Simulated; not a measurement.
This input is the reference run, WSe2 (space group P6_3/mmc, No. 194; layered, stacked along the Cartesian z axis), computed with DFT with r2SCAN+rVV10, PAW potentials and a 500 eV plane-wave cutoff, without spin-orbit coupling:

Input:
```yaml
crystal:
  lattice:
    - [3.2998872561, 0, 0]
    - [-1.649943628, 2.8577861934, 0]
    - [0, 0, 13.151291578]
  atoms:
    - { symbol: W, position: [0.3333333333, 0.6666666667, 0.25] }
    - { symbol: W, position: [0.6666666667, 0.3333333333, 0.75] }
    - { symbol: Se, position: [0.3333333333, 0.6666666667, 0.6233620836] }
    - { symbol: Se, position: [0.6666666667, 0.3333333333, 0.1233620836] }
    - { symbol: Se, position: [0.6666666667, 0.3333333333, 0.3766379164] }
    - { symbol: Se, position: [0.3333333333, 0.6666666667, 0.8766379164] }
basis: { ecutwfc: 500, ecutrho_ratio: 4, xc_grid: 4, fft_grid_basis: typed }
kpoints: { mp_grid: { grid: [16, 16, 4] } }
hamiltonian:
  xc: r2scan
  dispersion: rvv10
  pseudopotentials: { kind: paw }
scf: { occupations: { method: fermi_dirac, width: 0.0259 }, convergence: { dr2_threshold: 0.0000000006 } }
output: { forces: true, stress: true }
checkpoint: { write: state.ck, write_every: 1000 }
```

Write the input for this change: 0.248 holes added to each cell, a density of 2.0×10^21 cm⁻³, with a uniform compensating background, the atoms relaxed at fixed cell, and a 300 K Fermi–Dirac width.


Input:
```yaml
crystal:
  lattice:
    - [3.2998872561, 0, 0]
    - [-1.649943628, 2.8577861934, 0]
    - [0, 0, 13.151291578]
  atoms:
    - { symbol: W, position: [0.3333333333, 0.6666666667, 0.25] }
    - { symbol: W, position: [0.6666666667, 0.3333333333, 0.75] }
    - { symbol: Se, position: [0.3333333333, 0.6666666667, 0.6233620836] }
    - { symbol: Se, position: [0.6666666667, 0.3333333333, 0.1233620836] }
    - { symbol: Se, position: [0.6666666667, 0.3333333333, 0.3766379164] }
    - { symbol: Se, position: [0.3333333333, 0.6666666667, 0.8766379164] }
basis: { ecutwfc: 500, ecutrho_ratio: 4, xc_grid: 4, fft_grid_basis: typed }
kpoints: { mp_grid: { grid: [16, 16, 4] } }
hamiltonian:
  xc: r2scan
  dispersion: rvv10
  pseudopotentials: { kind: paw }
total_charge: 0.248043
scf: { occupations: { method: fermi_dirac, width: 0.0259 }, convergence: { dr2_threshold: 0.0000000006 } }
relax: { f_tol: 0.005, max_steps: 30 }
output: { forces: true, stress: true }
checkpoint: { write: state.ck, write_every: 1000 }
```
This is the input that was run.

Charged cell with a jellium background: band edges are those of the host's band count, energies are not comparable with the neutral cell, and many-body gap narrowing is missing. Stability against distortions was not tested.
